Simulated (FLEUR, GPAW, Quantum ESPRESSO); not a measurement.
**One structure in several programs: CeGa₆Pd (P4/mmm, 8 atoms in the cell)**

Self-consistent single point.

```
CeGa6Pd
1.0
    4.34071     0.00000     0.00000
    0.00000     4.34071     0.00000
    0.00000     0.00000     7.83389
Ce Ga Pd
1 6 1
Direct
  0.00000   0.00000   0.00000
  0.50000   0.50000   0.15088
  0.50000   0.50000   0.84912
  0.00000   0.50000   0.67260
  0.00000   0.50000   0.32740
  0.50000   0.00000   0.67260
  0.50000   0.00000   0.32740
  0.00000   0.00000   0.50000
```

All programs got the same cell, k-point mesh and kind of occupations (in FLEUR's words: jspins = 1; fermiSmearingEnergy = 0.00367493 Htr; mesh (inpgen div1-3) = 5 5 3); potentials, basis and cutoffs are each program's usual ones.

| code | model | pressure (GPa) | largest force (eV/Å) | cutoff |
|---|---|---|---|---|
| FLEUR | LDA (Perdew-Zunger), all-electron FLAPW (FLEUR), scalar-relativistic valence | – | 0.013 | Kmax 4.3 1/bohr |
| Quantum ESPRESSO | LDA (PZ), SSSP 1.1.2 efficiency (PBE) pseudopotentials | -4.56 | 0.021 | 70 Ry |
| GPAW | LDA (Perdew-Wang 92), GPAW PAW datasets LDA (gpaw-data 1.0.1) | -3.82 | 0.043 | 850 eV |

A dash marks a value that a program does not give, or that is left out as unsure.

The spread over the programs that give each value: pressure within 0.74 GPa; largest force within 0.030 eV/Å.

The starting cell comes from a database of computed structures (which also holds hypothetical and non-ambient phases and stackings), without a prior relaxation at this level. On FLEUR's run: Spin-orbit coupling is off. Spin polarisation is off. The f electrons are in the valence without U or exact exchange, which can misplace them near the Fermi level. Spin-orbit terms, which matter for f shells, are left out. Values depend on the basis (sphere radii, cutoffs, local orbitals), which need not be converged.

### Question
Why do the programs differ, and what cannot be compared?

### Answer
Differences of this kind can come from the potentials, where these differ, and from what each basis and cutoff leave unconverged. Quantum ESPRESSO's potentials were made for PBE but are used here with LDA, an inconsistency that can shift its pressure and forces. The valence holds different numbers of electrons (FLEUR 106, Quantum ESPRESSO 108, GPAW 46). The zero of total energies and Fermi levels follows the potentials and each program's conventions, so they are not compared here. FLEUR treats all electrons, but the usual bases taken here (sphere radii, linearisation, local orbitals, empty states) were not tested for convergence, so the values are no reference for the others.

Left out of this page: unnamed code (with a known weakness of the program); CP2K (failed or unconverged); Elk (not drawn, or without a comparable value).
